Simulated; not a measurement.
# Input and output of a self-consistent single point for Sb2Te3 (R-3m, 5 atoms in the cell) (unnamed code)

Level of theory: PBE, PAW files (plane waves; the unnamed code).

The input file:

Unnamed-code input:
```yaml
# Sb2Te3
crystal:
  lattice:
    - [2.192417, 1.265793, 10.791611]
    - [-2.192417, 1.265793, 10.791611]
    - [0.000000, -2.531585, 10.791611]
  atoms:
    - { symbol: Sb, position: [0.604200, 0.604200, 0.604200] }
    - { symbol: Sb, position: [0.395800, 0.395800, 0.395800] }
    - { symbol: Te, position: [0.782543, 0.782543, 0.782543] }
    - { symbol: Te, position: [0.217457, 0.217457, 0.217457] }
    - { symbol: Te, position: [0.000000, 0.000000, 0.000000] }
basis:
  ecutwfc: 30.9 Ry
kpoints:
  mp_grid: { grid: [7, 7, 7] }
hamiltonian:
  xc: pbe
  pseudopotentials: { paw: { folder: ./paw }, kind: paw }
scf:
  occupations: { method: cold, width: 0.0037 Ry }
output:
  forces: true
  eigenvalues: true
  stress: true
```

The program printed (abridged):

```
basis.fft_grid_basis auto: the FFT boxes are laid along the combinations [[1, 0, -1], [0, 1, -1], [0, 0, 1]] of the cell's own vectors, 4.385, 4.385 and 11.085 …
Pseudopotentials: kind: paw
Pseudopotential: Sb, paw, valence charge 15
Pseudopotential: Te, paw, valence charge 16
Crystal: 5 atoms, lattice volume = 179.690 Å³
Basis set: ecut = 420.4159175005146 eV, 3559 PW (Γ), FFT grids on a1−a3, a2−a3, a3, exchange–correlation on 60×60×150 points (8 copies of the dense FFT grid, shifted against one another)
Bands: 47, of which v1, the nominal top of the filled ones, is band 39 counted from 1 (38 counted from 0)
Symmetry: 12 space group operations
Space group: R-3m (ITA 166), of the structure as read, at distance tolerance 5.6e-5 Å
k-points: 44 of 343
Initial density: superposition of atomic densities (chi_scale 0.1, normalization cell, long waves kept (reshape's long-wave potential 0.05 eV rms))
Initial wavefunctions: pseudopotential atomic-orbital guess
Eigensolver: davidson
Functional: x = pbe(κ = 0.804, μ = 0.2195149727645171), c = pbe(β = 0.06672455060314922)
SCF iter   1: F=—  HF=-33910.006208 eV  |F-HF|=—  |Δ(HF+E_count)|=         —  Δρ=1.46e-2  dr2=6.14e-1  ethr=3.10e-3  ⟨swp⟩=10.6  Hψ=9539  notcnv=0  defer=6
all-band conjugate gradients solve this SCF's bands
preconditioner: auto → Resta (q_TF=auto, 2.374 Å⁻¹)
SCF iter   2: F=—  HF=-33909.923335 eV  |F-HF|=—  |Δ(HF+E_count)|=   8.29e-2  S|Δr|=   3.52e-6  Δρ=7.96e-3  dr2=1.34e-1  ethr=7.87e-4  ⟨swp⟩=3.0  Hψ=2911  notcnv=0  defer=67
SCF iter   3: F=—  HF=-33909.916769 eV  |F-HF|=—  |Δ(HF+E_count)|=   6.56e-3  S|Δr|=   6.16e-6  Δρ=1.95e-3  dr2=7.84e-3  ethr=1.71e-4  ⟨swp⟩=2.4  Hψ=2686  notcnv=0  defer=67
SCF iter   4: F=—  HF=-33909.919384 eV  |F-HF|=—  |Δ(HF+E_count)|=   2.62e-3  S|Δr|=   1.23e-5  Δρ=8.15e-4  dr2=1.12e-2  ethr=1.00e-5  ⟨swp⟩=2.0  Hψ=2600  notcnv=0  defer=67
SCF iter   5: F=—  HF=-33909.918568 eV  |F-HF|=—  |Δ(HF+E_count)|=   8.20e-4  S|Δr|=   1.30e-5  Δρ=2.23e-4  dr2=3.16e-4  ethr=1.00e-5  ⟨swp⟩=1.8  Hψ=2196  notcnv=0  defer=67
SCF iter   6: F=—  HF=-33909.918624 eV  |F-HF|=—  |Δ(HF+E_count)|=   5.55e-5  S|Δr|=   5.22e-7  Δρ=8.25e-5  dr2=2.18e-5  ethr=4.05e-7  ⟨swp⟩=2.8  Hψ=3188  notcnv=0  defer=67
SCF iter   7: F=—  HF=-33909.918676 eV  |F-HF|=—  |Δ(HF+E_count)|=   5.23e-5  S|Δr|=   1.82e-7  Δρ=2.28e-5  dr2=1.69e-6  ethr=2.79e-8  ⟨swp⟩=2.0  Hψ=2764  notcnv=0  defer=67
SCF iter   8: F=-33909.918679 eV  HF=-33909.918679 eV  |F-HF|=2.08e-7  |Δ(HF+E_count)|=   3.17e-6  S|Δr|=   4.31e-8  Δρ=5.62e-6  dr2=9.83e-8  ethr=1.28e-10  ⟨swp⟩=12.3  Hψ=11487  notcnv=0
SCF 1 converged in 8 iterations: F = -33909.918679 eV  dr2 = 9.83e-8
SCF converged after 8 iterations
Stability not checked (fill_not_monotonic)
Free energy (F): -33909.918679 eV
F+E_penalty+E_count: -33909.918683 eV  (lagrangian_ev)
Harris-Foulkes:  -33909.918679 eV  (|F-HF|=2.08e-7)
Internal energy: -33909.918679 eV  (E = F + TS)
E sigma→0 (E₀):  -33909.918679 eV
Entropy (-TS):   0.000000 eV (0.000 meV/atom)
Fermi energy:    7.844930 eV
Step filling:    the computed levels leave a gap of 0.3074 eV = 6.1 smearing widths
--- Per-component energies (eV) ---
  E_band       = -1229.251332
  E_kinetic    = 833.708160
  E_local      = -8913.584840  (includes V_loc(G=0)·N_el)
  E_nonlocal   = 971.927294
  E_hartree    = 4125.976261
  E_xc         = -563.544170
  E_vxc        = -484.632752  (∫ρ·V_xc dr)
  E_paw        = -23093.053876  (= ΣΔE_a)
  E_vpaw       = -1888.616573  (= ΣTr[D̂ρ^β])
  E_aug_tail   = 0.000533  (compensation charges beyond the density's cutoff)
  E_ewald      = -7271.348042
  E_smearing   = 0.000000  (= −TS)
  E_closure    = -0.000000  (closes the sum)
  E_count      = -0.000003  (occupations off the electron count; not in F)
  Σ components = -33909.918679   (vs F -33909.918679, Δ=0.00e0)
--- Forces (eV/Å), atoms counted from 1 ---
  atom   1  Sb    -0.00000000    -0.00000000    -0.08753780
  atom   2  Sb     0.00000000     0.00000000     0.08753780
  atom   3  Te    -0.00000000    -0.00000000    -0.25759138
  atom   4  Te     0.00000000     0.00000000     0.25759138
  atom   5  Te    -0.00000000     0.00000000     0.00000000
  max |Σ_I F_I| component: 3.47e-18 eV/Å
--- Stress (GPa, compression-positive) ---
       -1.612453       0.000000      -0.000000
        0.000000      -1.612453      -0.000000
       -0.000000      -0.000000      -1.775430
  P = ⅓ Tr σ = -1.6668 GPa (-16.668 kbar)
  The stress holds the Pulay correction. Without it, at fixed plane waves, as pw.x and ABINIT print it: P = -1.6853 GPa
--- Band table (eV; the first three rows and the last of 44) ---
  k-point 0: bands = ["-28.9602", "-28.9602", "-28.9601", "-28.9601", "-28.9520", "-28.9520", "-28.9513", "-28.9513", "-28.9487", "-28.9485", "-28.7987", "-28.7893", "-28.7893", "-28.7588", "-28.7588", "-21.7322", "-21.7322", "-21.7322", "-21.7322", [...]
  k-point 1: bands = ["-28.9602", "-28.9601", "-28.9600", "-28.9599", "-28.9521", "-28.9521", "-28.9513", "-28.9512", "-28.9486", "-28.9484", "-28.7986", "-28.7893", "-28.7893", "-28.7587", "-28.7585", "-21.7323", "-21.7322", "-21.7316", "-21.7316", [...]
  k-point 2: bands = ["-28.9602", "-28.9600", "-28.9596", "-28.9594", "-28.9522", "-28.9522", "-28.9515", "-28.9512", "-28.9483", "-28.9482", "-28.7984", "-28.7895", "-28.7893", "-28.7587", "-28.7581", "-21.7326", "-21.7325", "-21.7304", "-21.7303", [...]
  k-point 43: bands = ["-28.9602", "-28.9601", "-28.9600", "-28.9599", "-28.9521", "-28.9521", "-28.9513", "-28.9512", "-28.9486", "-28.9484", "-28.7986", "-28.7893", "-28.7893", "-28.7587", "-28.7585", "-21.7323", "-21.7322", "-21.7316", [...]
```

The run converged in 8 iterations.

The starting cell comes from a database of computed structures (which also holds hypothetical and non-ambient phases and stackings), without a prior relaxation at this level. Its lattice was rescaled by a random factor within 2.5 % of one. Spin-orbit coupling is off. The unnamed code's pressure includes its estimate of the finite-basis (Pulay) stress.
